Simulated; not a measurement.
# A computed series for Hf: response to strain

Take Hf in the hcp (Mg type) structure (space group P6_3/mmc, No. 194; relaxed with 0.1 eV smearing) as the base.

```yaml
crystal:
  lattice:
    - [3.11736, 0.00000, 0.00000]
    - [-1.55868, 2.69972, 0.00000]
    - [0.00000, 0.00000, 4.95007]
  atoms:
    - { symbol: Hf, position: [0.66667, 0.33333, 0.75000] }
    - { symbol: Hf, position: [0.33333, 0.66667, 0.25000] }
```

Cartesian axes are those of the cell as printed.

Strains are applied to the cell and any free atomic positions relax; under biaxial strain the out-of-plane vector relaxes too.

Computed with Kohn–Sham DFT with the LDA functional, run with PAW and 420 eV plane waves, without spin-orbit coupling.

Candidates:
(a) biaxial strain −1.50 %, plane normal [001], relaxed out of plane
(b) biaxial strain −2.00 %, plane normal [001], relaxed out of plane
(c) biaxial strain −0.50 %, plane normal [001], relaxed out of plane

Task: Order them by out-of-plane strain, highest first.

Result: (b) biaxial strain −2.00 %, plane normal [001], relaxed out of plane (+1.61 %), (a) biaxial strain −1.50 %, plane normal [001], relaxed out of plane (+1.18 %), (c) biaxial strain −0.50 %, plane normal [001], relaxed out of plane (+0.38 %)

No phonon test of stability was made. All final runs are without spin polarisation.
